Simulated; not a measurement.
**Lattice constant a of wurtzite MgSe (model structure) at several levels of theory**

No measured value is used here.

| level (code) | value (Å) |
|---|---|
| LDA | 4.172 |
| PBE | 4.256 |
| PBEsol | … |
| r²SCAN | 4.221 |
| HSE06 | 4.228 |

Task: Complete the blanks.

Result: 
- PBEsol, value (Å): 4.218

K meshes differ between the levels. The program's density-functional and Hartree–Fock values are scalar-relativistic unless marked +SOC, with PAW data made under PBE.

A model structure was made by putting elements into a prototype or built by hand; it is no filed structure, need not be a known phase, and can be a saddle point held by its symmetry.
